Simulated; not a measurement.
The parent structure is BeSe in the zinc blende structure (space group F-43m, No. 216; a = 5.1778 Å). Axes: x, y, z lie along the cube axes.

Calculations: PBE, PAW, 420 eV (no spin-orbit coupling).

Before the change:

The band gap comes out as 2.67 eV.

Now apply this change: biaxial strain +0.66 %, plane normal [111], relaxed out of plane (Cartesian); in-plane vectors clamped, the third vector and the atoms free.

Question: What does the calculation give for the out-of-plane strain after the change?

Answer: The out-of-plane strain amounts to -0.25 %.

Question: How does this affect the band gap?

Answer: The band gap falls by 0.02 eV, from 2.67 eV to 2.65 eV.

Question: How does this affect the hole mass?

Answer: The hole mass amounts to 0.15 mₑ out of plane, 1.1 mₑ in plane (at Γ).

Masses are band curvatures over ±0.01 Å⁻¹ around the edge. Whether these cells are dynamically stable was not tested.
